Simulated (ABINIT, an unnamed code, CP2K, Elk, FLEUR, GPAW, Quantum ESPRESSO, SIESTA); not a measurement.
Ru (P-1, 2 atoms in the cell) computed with different codes at matched settings

Self-consistent single point, at a second geometry (atoms moved at random). First geometry:

```
Ru
1.0
    1.35500    -2.34693     0.00000
    1.35500     2.34693     0.00000
    0.00000     0.00000     4.28000
Ru
2
Direct
  0.33333   0.66667   0.25000
  0.66667   0.33333   0.75000
```

Second geometry:
```yaml
crystal:
  lattice:
    - [1.35500, -2.34693, 0.00000]
    - [1.35500, 2.34693, 0.00000]
    - [0.00000, 0.00000, 4.28000]
  atoms:
    - { symbol: Ru, position: [0.33422, 0.66728, 0.25351] }
    - { symbol: Ru, position: [0.66578, 0.33272, 0.74649] }
```

Shared settings, as the unnamed code writes them: kpoints.mp_grid.grid = 9 9 5; scf.occupations.method = fermi_dirac; scf.occupations.width = 0.136 eV. Potentials and cutoffs stand in the table.

```json
[
 {"code": "Quantum ESPRESSO", "model": "PBE, PSlibrary ultrasoft (PBE) pseudopotentials", "ΔF from the first geometry (meV/atom)": "2.9", "pressure (GPa)": "3.09", "largest force (eV/Å)": "0.385", "cutoff": "60 Ry"},
 {"code": "ABINIT", "model": "PBE, norm-conserving pseudopotentials (PseudoDojo nc-sr-05 PBE standard)", "ΔF from the first geometry (meV/atom)": "2.9", "pressure (GPa)": "4.37", "largest force (eV/Å)": "0.387", "cutoff": "42 Ha"},
 {"code": "Elk", "model": "PBE, all-electron FP-LAPW, Elk's shipped species files, default APW+lo basis", "ΔF from the first geometry (meV/atom)": "3.5", "pressure (GPa)": "–", "largest force (eV/Å)": "–", "cutoff": "rgkmax 7"},
 {"code": "GPAW", "model": "PBE, GPAW PAW datasets PBE (gpaw-data 1.0.1)", "ΔF from the first geometry (meV/atom)": "2.8", "pressure (GPa)": "2.86", "largest force (eV/Å)": "0.376", "cutoff": "550 eV"},
 {"code": "unnamed code", "model": "PBE, default PAW files", "ΔF from the first geometry (meV/atom)": "2.9", "pressure (GPa)": "3.88", "largest force (eV/Å)": "0.381", "cutoff": "default"},
 {"code": "SIESTA", "model": "GGA PBE, numerical atomic orbitals TZP, PseudoDojo PBE standard norm-conserving potentials (rewritten from UPF to PSML)", "ΔF from the first geometry (meV/atom)": "3.4", "pressure (GPa)": "7.19", "largest force (eV/Å)": "0.448", "cutoff": "grid 300 Ry"},
 {"code": "FLEUR", "model": "PBE, all-electron FLAPW (FLEUR), scalar-relativistic valence", "ΔF from the first geometry (meV/atom)": "3.0", "pressure (GPa)": "–", "largest force (eV/Å)": "0.398", "cutoff": "Kmax 4.3 1/bohr"},
 {"code": "CP2K", "model": "PBE, GPW, DZVP-MOLOPT-SR-GTH basis, GTH-PBE potentials (GTH_POTENTIALS)", "ΔF from the first geometry (meV/atom)": "3.0", "pressure (GPa)": "4.57", "largest force (eV/Å)": "0.392", "cutoff": "grid 500 Ry"}
]
```

A dash marks a value that a program does not give, or that is left out as unsure.

On the unnamed code's run: spin polarisation is off.

The spread over the programs that give each value: ΔF from the first geometry within 0.7 meV/atom; pressure within 4.33 GPa; largest force within 0.072 eV/Å.

SIESTA and CP2K use small atom-centred bases, whose incompleteness enters pressures, forces and empty levels differently from a plane-wave cutoff. Elk and FLEUR treat all electrons, but the usual bases taken here (sphere radii, linearisation, local orbitals, empty states) were not tested for convergence, so the values are no reference for the others. The unnamed code's pressure is given at a fixed set of plane waves, as the other plane-wave codes print theirs; with its correction for the finite basis it is 3.96 GPa. In the pressure, SIESTA (by 3.70) and CP2K (by 1.08) lie more than 1 GPa from the median of the plane-wave programs.

The starting cell has typed, rounded lattice constants, without a prior relaxation at this level. For this run, on top of that: atoms moved at random.

Keys are those of the unnamed code.
